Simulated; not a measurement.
Consider the following.

```
PbSe
1.0
   -0.12380     3.01390     3.01390
    3.01390    -0.12380     3.01390
    3.01390     3.01390    -0.12380
Pb Se
1 1
Direct
  0.00000   0.00000   0.00000
  0.50000   0.50000   0.50000
```

Computed with r2SCAN with spin-orbit coupling, rigid bands (plane waves, PAW). Condition of this run: uniaxial stress along [111] of 2 GPa (compression positive) (the target of the relaxation). Geometry: cell and atoms relaxed with r2SCAN, then loaded as said.

### Question
Is this a good metal at this level?

### Answer
No. No gap is resolved, and few carriers conduct, as in a semimetal or a zero-gap semiconductor. N(E_F) = 0.020 states/eV a cell at 300 K and the Drude plasma energy along each Cartesian axis is 0.49 eV, more than ten times under that of a typical simple or noble metal.
